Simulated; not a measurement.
Structure of amorphous Si₂₄O₄₈Ga (periodic cell):

```xyz
73
Lattice="10.3184 0.0000 0.0000 0.0000 10.3184 0.0000 0.0000 0.0000 10.3184" Properties=species:S:1:pos:R:3 pbc="T T T"
Si     9.9515     8.3007     0.7937
Si     8.7222     6.6050     9.1123
Si     9.9339     1.3506     0.1016
Si     7.5782     1.5324     8.4788
Si     2.1142     0.8823     6.7929
Si     5.0392     3.3829     8.3539
Si     7.1058     7.9147     0.6197
Si     2.1473     3.1861     9.7753
Si     4.6710     9.6608     1.4479
Si     9.8097     7.6291     6.6391
Si     1.4788     4.8865     0.8917
Si     9.9499     3.2528     2.5631
Si     1.1549     3.4673     5.2023
Si     2.2616     7.5817     2.1309
Si     3.6741     8.7507     6.2406
Si     8.8346     2.6492     6.2319
Si     1.9529     6.5014     5.1408
Si     8.1318    10.2241     5.9245
Si     0.8083     9.5568     8.6641
Si     7.0349     4.3069     2.9805
Si     5.4755     0.0885     4.3891
Si     6.6201     5.0686     0.1205
Si     3.6636     9.9600     8.8751
Si     5.7783     2.9871     5.3737
O      2.2511     9.2486     9.3158
O      6.2555     6.5320     0.7735
O      6.1256     9.0863     1.0531
O      5.5984     4.6464     9.2396
O      0.1126     4.6265     1.7702
O      8.8504     8.7547     5.9558
O      8.4527     3.4563     3.1662
O      7.4808     0.2498     7.4183
O      0.7788     2.9761     3.6979
O      1.2567     4.5936     9.5810
O      8.9730     6.5012     7.5002
O     10.0411     7.0494    10.0478
O      0.4269     8.2789     7.7850
O      4.7669     9.0871     5.0722
O      1.9850     2.2627     5.9584
O      2.0215     4.8618     5.2262
O      7.6546     7.8545     9.3752
O      0.8396     8.3747     1.8649
O      3.0677     7.2294     6.1111
O      5.7556     3.7388     3.9137
O      4.9804     0.2088     2.8195
O      3.5311     8.5448     1.8076
O      3.3048     0.9394     7.9306
O      3.4880     3.2074     8.8592
O      4.2922     0.0869     0.0067
O      6.6303     4.0509     1.3900
O      7.3703     3.0598     5.6896
O      2.2630     6.2741     1.1671
O     10.0363     3.6997     5.9534
O      5.0418     3.6374     6.7095
O      8.1077     5.2227     9.7205
O      6.0545     2.1087     8.6772
O      7.0743    10.1470     4.6676
O      8.6275     2.6186     7.8456
O      2.4682     9.8481     5.9307
O     10.1791     9.7790    10.1094
O      2.4841     3.5534     1.0523
O      9.1675     1.1502     5.6142
O      2.3049     7.0515     3.6560
O      9.9080     1.8870     1.6295
O      7.2774     5.8402     3.4042
O      0.7291     0.5034     7.6283
O      0.4187     6.9406     5.5091
O      1.0360     1.9236     9.7454
O      4.3363     8.9264     7.7608
O      8.4871     8.2423     1.4975
O      5.1242     1.4913     5.1657
O      8.3564     1.2520     9.9056
Ga     6.6286     6.5691     5.0352
```

These are PBE, scalar-relativistic without spin-orbit coupling (plane waves to 420 eV, PAW) values and carry that method's errors. The usual formal charges leave 3 electrons over, so the level spacing at the Fermi energy parts defect or band states and needn't be the band gap.

It comes from a melt-quench run on a machine-learned potential (CHGNet), relaxed afterwards by DFT. O atoms were pushed apart under 1.9 Å during the dynamics, to hinder bonds among them. The hot cell started wider than the set density and was brought back towards it in steps. It is the lowest in DFT energy of 2 quenches. It is a model cell: composition and starting density were chosen by hand, and all elements were melted together. No dispersion term was used. Its density started from a set value of 2.29 and ended at 2.29 g/cm³. The quench (nominally 320 K/ps over its main leg) was far faster than any real one, so the model tends to hold more defects than a real film. One small periodic cell is one sample of the glass; other quenches scatter about these values. The volume was held where the preparation left it, at a PBE pressure of -0.2 GPa (tension). Stress components on the final sampling reach 1.3 GPa. The pressure and stress are from a 2×2×2 Γ-centred mesh, on which the run ended without a spin moment, while on the zone centre alone the cell holds 0.93 μB. Force components of up to 0.17 eV/Å stay on that mesh, and both the sampling and the lost moment may add to them.

Neighbours within Si-Si 2.60 Å, Si-O 2.06 Å, Si-Ga 2.56 Å, O-O 1.58 Å, O-Ga 2.26 Å, Ga-Ga 2.68 Å count as bonded. Two cations that share two anions don't count as bonded, nor two that share one unless they lie closer than Si-Si 2.38 Å, Si-Ga 2.49 Å, Ga-Ga 2.61 Å.

### Question
Give the coordination numbers, mean bond lengths and angles.

### Answer

Mean coordination of Si by anions: 4.00 (24 with 4)
Mean coordination of O: 2.02 (47 with 2, 1 with 3)
Mean coordination of Ga by anions: 1.00 (1 with 1)
Mean Si-O bond: 1.648 Å (spread 0.040 Å, 96 counted)
Bond angle at Si: mean 109.4°, spread 6.2°
Bond angle at O: mean 133.9°, spread 16.7°

### Question
Which atoms depart from the most common coordination of their element?

### Answer
O60 has 3 (Si19 1.74 Å, Si1 1.80 Å, Si3 1.93 Å).

### Question
List the pairs of like atoms that count as bonded by the rules above.

### Answer
There are none by these rules.

### Question
What Bader charges do the atoms carry, from a run on the zone centre alone?

### Answer
Means (range): Si +3.26 e (+3.09 to +3.30), O -1.64 e (-1.70 to -1.49), Ga +0.76 e (+0.76 to +0.76).
| atom | charge (e) |
|---|---|
| Si1 | +3.22 |
| Si2 | +3.25 |
| Si3 | +3.09 |
| Si4 | +3.25 |
| Si5 | +3.26 |
| Si6 | +3.27 |
| Si7 | +3.26 |
| Si8 | +3.21 |
| Si9 | +3.28 |
| Si10 | +3.29 |
| Si11 | +3.24 |
| Si12 | +3.27 |
| Si13 | +3.28 |
| Si14 | +3.30 |
| Si15 | +3.26 |
| Si16 | +3.28 |
| Si17 | +3.29 |
| Si18 | +3.27 |
| Si19 | +3.24 |
| Si20 | +3.25 |
| Si21 | +3.27 |
| Si22 | +3.27 |
| Si23 | +3.25 |
| Si24 | +3.27 |
| O25 | -1.65 |
| O26 | -1.64 |
| O27 | -1.65 |
| O28 | -1.65 |
| O29 | -1.65 |
| O30 | -1.66 |
| O31 | -1.65 |
| O32 | -1.65 |
| O33 | -1.64 |
| O34 | -1.63 |
| O35 | -1.64 |
| O36 | -1.64 |
| O37 | -1.66 |
| O38 | -1.65 |
| O39 | -1.65 |
| O40 | -1.64 |
| O41 | -1.65 |
| O42 | -1.65 |
| O43 | -1.64 |
| O44 | -1.64 |
| O45 | -1.64 |
| O46 | -1.66 |
| O47 | -1.65 |
| O48 | -1.65 |
| O49 | -1.64 |
| O50 | -1.64 |
| O51 | -1.67 |
| O52 | -1.65 |
| O53 | -1.64 |
| O54 | -1.64 |
| O55 | -1.64 |
| O56 | -1.65 |
| O57 | -1.64 |
| O58 | -1.65 |
| O59 | -1.65 |
| O60 | -1.70 |
| O61 | -1.63 |
| O62 | -1.64 |
| O63 | -1.66 |
| O64 | -1.65 |
| O65 | -1.49 |
| O66 | -1.65 |
| O67 | -1.65 |
| O68 | -1.66 |
| O69 | -1.63 |
| O70 | -1.63 |
| O71 | -1.65 |
| O72 | -1.64 |
| Ga73 | +0.76 |
